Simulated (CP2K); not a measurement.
A zone-centre phonon calculation of As (R-3m, 2 atoms in the cell) with CP2K.

Method of the run: PBE, GPW, DZVP-MOLOPT-SR-GTH basis, GTH-PBE potentials (GTH_POTENTIALS) (CP2K 2026.2).

```
As
1.0
    4.23024     0.00000     0.00000
    2.61147     3.32793     0.00000
    2.61147     1.27027     3.07597
As
2
Direct
  0.22443   0.22443   0.22443
  0.77557   0.77557   0.77557
```

Reference input (self-consistent single point, DFT PBE, GPW, DZVP-MOLOPT-SR-GTH basis, GTH-PBE potentials (GTH_POTENTIALS)): CUTOFF = 400 Ry; REL_CUTOFF = 50 Ry; SMEAR/METHOD = FERMI_DIRAC; ELECTRONIC_TEMPERATURE = 1160.45 K; KPOINTS/SCHEME = MONKHORST-PACK 9 9 9; XC_FUNCTIONAL = PBE; As/BASIS_SET = DZVP-MOLOPT-SR-GTH; As/POTENTIAL = GTH-PBE-q5; METHOD = GPW; EPS_DEFAULT = 1e-10; NGRIDS = 4; SCF_GUESS = ATOMIC. This run's input differs from it in these lines:

```diff
@@ -2,3 +2,3 @@
   PROJECT scf
-  RUN_TYPE ENERGY_FORCE
+  RUN_TYPE VIBRATIONAL_ANALYSIS
   PRINT_LEVEL LOW
@@ -7,3 +7,2 @@
   METHOD Quickstep
-  STRESS_TENSOR ANALYTICAL
   &DFT
@@ -14,2 +13,3 @@
       EPS_DEFAULT 1E-10
+      EXTRAPOLATION USE_GUESS
     &END QS
@@ -22,3 +22,3 @@
       SCF_GUESS ATOMIC
-      EPS_SCF 1E-6
+      EPS_SCF 1E-8
       MAX_SCF 100
@@ -46,12 +46,2 @@
     &PRINT
-      &MO
-        EIGENVALUES T
-        OCCUPATION_NUMBERS T
-        NDIGITS 8
-        FILENAME mo
-        &EACH
-          QS_SCF 0
-        &END EACH
-        ADD_LAST NUMERIC
-      &END MO
       &MULLIKEN OFF
@@ -79,6 +69,13 @@
     &END FORCES
-    &STRESS_TENSOR ON
-    &END STRESS_TENSOR
   &END PRINT
 &END FORCE_EVAL
+&VIBRATIONAL_ANALYSIS
+  DX 0.01
+  FULLY_PERIODIC T
+  NPROC_REP 1
+  &PRINT
+    &PROGRAM_RUN_INFO ON
+    &END PROGRAM_RUN_INFO
+  &END PRINT
+&END VIBRATIONAL_ANALYSIS
```

Log, with long lists cut:

```
 GLOBAL| Method name                                                        CP2K
 GLOBAL| Project name                                                        scf
 GLOBAL| Run type                                           VIBRATIONAL_ANALYSIS

 TOTAL NUMBERS AND MAXIMUM NUMBERS

  Total number of            - Atomic kinds:                                   1
   [... lines left out ...]
     4 As  -7.337678E-01 -9.389840E-02 -6.281481E-02  7.337609E-01  9.410922E-02
     5 As  -9.388841E-02 -5.864271E-01 -3.055470E-02  9.406375E-02  5.860892E-01
     6 As  -6.280804E-02 -3.056185E-02 -5.611893E-01  6.292533E-02  3.062807E-02

                   6
     1 As  -6.281481E-02
     2 As  -3.055470E-02
     3 As  -5.611893E-01
     4 As   6.295963E-02
     5 As   3.062514E-02
     6 As   5.607884E-01

 VIB| Cartesian Low frequencies ---
 VIB| -4.5255902E-04 -4.4085811E-04  1.4774338E-04  1.0810481E+00  1.0810600E+00
 VIB|  1.5999146E+00

 VIB| Eigenvectors before removal of rotations and translations

                   1             2             3             4             5
     1 As  -3.211266E-01  1.616699E-01 -6.088853E-01 -1.676665E-01  3.153728E-01
     2 As   2.735146E-01 -5.798750E-01 -2.982181E-01 -1.090491E-01 -6.324375E-01
     3 As   5.675099E-01  3.709552E-01 -2.008098E-01  6.782302E-01 -2.372245E-02
     4 As  -3.211310E-01  1.616714E-01 -6.088813E-01  1.676697E-01 -3.153788E-01
     5 As   2.735162E-01 -5.798719E-01 -2.982251E-01  1.090461E-01  6.324348E-01
     6 As   5.675066E-01  3.709596E-01 -2.008117E-01 -6.782299E-01  2.371629E-02

                   6
     1 As  -6.102681E-01
     2 As  -2.968699E-01
     3 As  -1.985979E-01
     4 As   6.102654E-01
     5 As   2.968746E-01
     6 As   1.985991E-01

 VIB| Frequencies after removal of the rotations and translations

 VIB| Internal  Low frequencies ---
 VIB|  1.0810481E+00  1.0810600E+00  1.5999146E+00

 VIB|                        NORMAL MODES - CARTESIAN DISPLACEMENTS
 VIB|
 VIB|                         1                    2                    3
 VIB|Frequency (cm^-1)  2.2819536950E+02    2.2819663079E+02    2.7760847888E+02
 VIB|Red.Masses (a.u.)  7.4921600000E+01    7.4921600000E+01    7.4921600000E+01
 VIB|Frc consts (a.u.)  1.4764275599E-01    1.4764438811E-01    2.1850628899E-01
  ATOM  EL               X     Y     Z       X     Y     Z       X     Y     Z
     1  As              0.17  0.11 -0.68    0.32 -0.63 -0.02    0.61  0.30  0.20
     2  As             -0.17 -0.11  0.68   -0.32  0.63  0.02   -0.61 -0.30 -0.20
```

The run converged in 11 iterations. 

Summary of the result:
* **Zone-centre frequencies (cm⁻¹; negative means imaginary)**: 228, 228, 278

The starting cell comes from a database of computed structures (which also holds hypothetical and non-ambient phases and stackings), without a prior relaxation at this level. Its lattice was rescaled by a random factor within 2.5 % of one. Each atom still feels a force of 0.75 eV/Å and the cell is under a pressure of 5.9 GPa, so these frequencies belong to this strained geometry and not to relaxed arsenic. Values carry the incompleteness of an atom-centred basis.

Cost on one core of a shared machine: roughly 5 min.
